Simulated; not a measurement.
Given:

A slab with vacuum along the third vector:

```xyz
70
Lattice="7.6637 0.0000 0.0000 -3.8319 7.2536 0.0000 0.0000 0.0000 29.5000" Properties=species:S:1:pos:R:3 pbc="T T T"
N     -2.7689     5.1903     8.1823
Si     3.5321     4.5733     8.8016
N      2.9946     0.1855     8.9425
N      3.6742     2.8376     8.9804
N      0.8942     2.4812     9.2186
Si     0.7219     6.5580     9.4969
Si    -1.7462     5.9754     9.2439
Si     5.1086     2.3366     9.7298
Si     2.3419     1.7227     9.5232
N      2.4506     5.5971     9.6874
N     -0.1931     5.1393     9.4589
N      5.2708     0.7398    10.2272
Si     0.1757     3.6133    10.2030
N     -1.5281     3.2757    10.6533
N     -2.5505     6.3319    10.8316
Si     3.4983     5.7470    11.1505
N      2.5119     1.6234    11.3194
N      3.7333     4.1103    11.7870
N      0.9024     3.9296    11.8225
Si     5.2129     0.4485    11.9690
Si     2.2000     0.0459    11.9574
Si     5.3384     3.5172    12.1811
Si     2.3654     3.0851    12.2164
N      2.7711     6.7597    12.3665
N     -0.0003     6.6363    12.1634
N      5.2290     1.9168    12.8954
Si     0.1725     5.0512    12.9253
N     -1.4508     4.5132    13.2931
N      1.4025     0.2326    13.5214
Si     3.6373     6.8778    13.8725
N      2.4082     2.8328    13.9556
N      3.8120     5.2843    14.5504
N      0.9865     5.2186    14.4783
Si     5.2468     1.6090    14.6112
Si     2.2495     1.2435    14.6565
Si    -2.2495     4.6605    14.8435
Si     2.4169     4.2950    14.8888
N      6.6772     0.6854    15.0217
N      3.8517     0.6197    14.9496
N      5.2555     3.0712    15.5444
Si     0.1945     6.2797    15.6275
N     -1.4025     5.6714    15.9786
N      1.4508     1.3908    16.2069
Si    -0.1725     0.8527    16.5747
N      2.4347     3.9872    16.6046
N      3.8321     6.5212    17.3366
N      1.0607     6.3978    17.1335
Si     5.2983     2.8189    17.2836
Si     2.3253     2.3867    17.3189
Si    -2.2000     5.8580    17.5426
Si     2.4508     5.4555    17.5310
N      6.7613     1.9744    17.6775
N      3.9304     1.7936    17.7130
N      5.1518     4.2806    18.1806
Si     4.1654     0.1570    18.3495
N     -1.2814     6.8256    18.6684
N      1.5281     2.6283    18.8467
Si    -0.1757     2.2906    19.2970
N      2.3929     5.1642    19.2728
N      0.1931     0.7647    20.0411
N      5.2131     0.3068    19.8126
Si     5.3218     4.1813    19.9768
Si     2.5551     3.5674    19.7702
Si    -2.0857     7.1821    20.2561
Si     3.1099     6.5996    20.0031
N     -0.8942     3.4228    20.2814
N      3.9896     3.0664    20.5196
N     -2.9946     5.7185    20.5575
Si     4.1316     1.3307    20.6984
N      2.7689     0.7137    21.3177
```

Model: 70-atom slab, N40Si30, 13.1 Å thick at the start, 4x4x1 mesh, Fermi-Dirac 0.025 eV, dipole correction, all atoms relaxed; start symmetry kept, larger cells not searched; no spin, no spin-orbit, no U.

Give the surface energy (mean of both faces) at the level PBE run with an electronic-structure code.

2.69 J/m²

What gap of the slab on its k-mesh does PBE give?

1.99 eV

Predict the electron affinity (the ionisation potential less the bulk band gap) from PBE.

2.01 eV

What ionisation potential (bulk valence edge below the top vacuum level) does PBE give?

6.26 eV
